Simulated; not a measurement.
A periodic model of molten carbon (C64): The frame is taken from the liquid, at a set temperature of 4500 K (mean kinetic temperature of the stretch 4880 K), run with the CHGNet potential and a short-range wall. The volume is set by the preparation, not predicted. It is a model cell: composition and starting density were chosen by hand, and all elements were melted together. Levels lie close to the Fermi energy in this frame, and no moments were tried. The stretch lasted under a few ps.

```xyz
64
Lattice="8.0690 0.0000 0.0000 0.0000 8.0690 0.0000 0.0000 0.0000 8.0690" Properties=species:S:1:pos:R:3 pbc="T T T"
C      6.9058     0.1301     0.3023
C      3.0005     4.6521     5.9252
C      5.1466     0.3709     6.6115
C      2.2023     4.0969     0.7329
C      1.7078     4.7257     7.6439
C      7.8066     6.9089     0.1985
C      7.4529     5.8882     2.1060
C      2.5932     2.8056     6.2191
C      2.7398     4.8745     3.0150
C      4.1399     4.5799     5.3304
C      4.3003     0.1650     1.1433
C      5.2091     1.8318     3.6911
C      7.1058     1.9726     2.9120
C      4.1670     0.1021     7.8005
C      6.5764     1.2558     1.0699
C      5.3661     1.7779     6.6909
C      0.5888     7.3514     3.7494
C      5.8444     0.1584     3.1225
C      5.5730     4.7963     1.1832
C      7.6796     7.9002     6.1367
C      3.1106     3.0475     7.7106
C      3.0666     4.6186     1.7666
C      0.9048     7.5521     6.7227
C      0.2600     6.3996     2.8411
C      5.4116     0.4539     1.8059
C      2.9512     7.1494     3.9061
C      1.2712     5.1033     3.1337
C      0.6602     3.7216     3.2108
C      0.4111     6.2619     1.1305
C      4.6373     6.3574     7.3348
C      2.1646     2.4078     4.9342
C      0.7987     3.1525     4.8361
C      7.1295     0.8613     3.7905
C      4.7681     2.8088     7.6358
C      7.8487     8.0684     4.7799
C      5.4564     6.1624     6.2636
C      1.9998     1.0001     2.3591
C      7.8559     2.9714     5.7634
C      4.8744     5.8433     0.6447
C      2.3166     5.4410     6.5865
C      5.5975     3.7184     0.1497
C      1.6090     1.8542     1.3683
C      0.1093     3.0654     8.0416
C      2.6653     2.3390     3.5988
C      6.6484     2.2186     5.6313
C      3.0607     7.3928     1.5273
C      6.4804     5.0067     2.4530
C      5.1046     5.5437     4.9140
C      2.4512     0.0626     6.9263
C      3.6156     5.7512     1.3818
C      2.3130     1.9820     7.3301
C      1.9379     7.1772     4.8177
C      6.7570     2.6002     0.4403
C      3.2204     5.8969     3.5061
C      7.2600     3.4501     2.7712
C      2.8460     0.0459     2.8719
C      6.3876     7.9680     6.9902
C      0.3532     3.8833     6.9805
C      5.7217     4.5749     3.9290
C      5.3290     2.5686     5.0712
C      4.6913     3.7732     4.1701
C      1.1239     2.9503     1.2520
C      3.4368     3.6017     3.5766
C      2.2987     6.8173     6.1305
```

Level of theory: PBE-D3(BJ), scalar-relativistic without spin-orbit coupling (plane waves to 420 eV, PAW). Sampling: one k-point at (1/4, 1/4, 1/4); Fermi-Dirac width 0.1 eV; no spin polarisation. One k-point is coarse where levels lie close to the Fermi energy, as here: forces can move by some tenths of an eV/Å on a denser mesh.

Problem. What static pressure (without the ions' kinetic part) does the frame have on this sampling and cutoff?

Solution. 6.86 GPa

Problem. Predict the force on each atom.

Solution. 
| atom | Fx | Fy | Fz |
|---|---|---|---|
| C1 | 3.43 | -5.23 | -3.04 |
| C2 | 2.06 | -5.85 | -2.44 |
| C3 | -3.12 | 3.68 | 2.43 |
| C4 | -0.26 | -3.64 | 0.05 |
| C5 | -5.20 | 1.59 | -0.98 |
| C6 | 1.30 | 5.68 | -1.09 |
| C7 | -4.32 | -1.55 | -3.48 |
| C8 | -0.22 | -1.26 | 1.25 |
| C9 | -6.43 | -8.99 | 4.12 |
| C10 | 1.96 | 1.22 | -2.15 |
| C11 | -3.77 | -1.57 | -3.59 |
| C12 | 1.12 | -2.37 | 0.51 |
| C13 | -1.39 | 1.91 | 0.14 |
| C14 | -0.64 | -2.73 | -4.52 |
| C15 | -0.72 | 1.76 | 1.25 |
| C16 | 0.27 | 3.60 | -2.82 |
| C17 | 0.83 | 1.44 | 7.74 |
| C18 | 0.11 | 1.83 | 3.14 |
| C19 | 2.04 | -3.07 | -2.53 |
| C20 | 1.23 | 0.29 | -0.48 |
| C21 | 5.45 | -2.33 | -0.11 |
| C22 | -0.72 | -3.36 | -7.18 |
| C23 | 0.17 | -0.14 | 4.18 |
| C24 | 9.67 | 0.16 | 5.62 |
| C25 | 2.62 | 2.40 | -0.39 |
| C26 | 0.77 | 1.80 | -2.15 |
| C27 | -2.74 | -3.22 | 1.15 |
| C28 | -3.21 | 1.38 | 1.75 |
| C29 | -1.71 | -2.38 | 0.37 |
| C30 | 1.44 | -0.79 | 3.99 |
| C31 | -3.06 | 2.32 | -1.38 |
| C32 | 2.18 | -1.71 | -4.38 |
| C33 | -3.08 | -1.29 | -0.97 |
| C34 | -3.90 | 1.55 | -0.56 |
| C35 | -1.75 | 1.24 | -5.21 |
| C36 | -1.06 | -0.59 | -2.56 |
| C37 | 0.46 | 4.27 | 1.36 |
| C38 | 0.40 | 2.70 | 1.08 |
| C39 | -4.29 | 0.87 | -2.50 |
| C40 | -2.14 | 3.95 | 4.00 |
| C41 | 3.90 | -2.35 | 4.37 |
| C42 | 4.25 | -12.33 | 3.67 |
| C43 | -4.29 | -1.65 | 5.36 |
| C44 | 0.86 | 1.12 | 0.79 |
| C45 | -2.57 | 3.10 | 1.81 |
| C46 | 3.59 | -0.84 | 2.13 |
| C47 | -4.97 | -6.46 | -0.78 |
| C48 | 3.87 | 1.29 | 4.17 |
| C49 | -0.72 | -0.36 | 1.89 |
| C50 | 4.01 | 9.93 | -1.79 |
| C51 | 0.36 | -1.79 | -1.69 |
| C52 | -0.37 | -0.97 | -2.19 |
| C53 | 1.87 | 0.76 | -1.38 |
| C54 | 6.25 | 11.32 | 4.73 |
| C55 | 3.51 | -0.64 | 1.73 |
| C56 | -0.41 | -2.89 | -4.42 |
| C57 | 5.32 | -0.20 | -0.68 |
| C58 | 0.88 | -1.74 | 2.05 |
| C59 | 5.21 | 8.50 | -3.21 |
| C60 | 0.53 | -3.59 | -2.91 |
| C61 | -2.69 | -4.37 | 2.93 |
| C62 | -3.69 | 11.87 | -4.98 |
| C63 | -2.94 | -3.62 | -2.78 |
| C64 | -5.52 | 2.35 | 1.54 |
(forces in eV/Å)
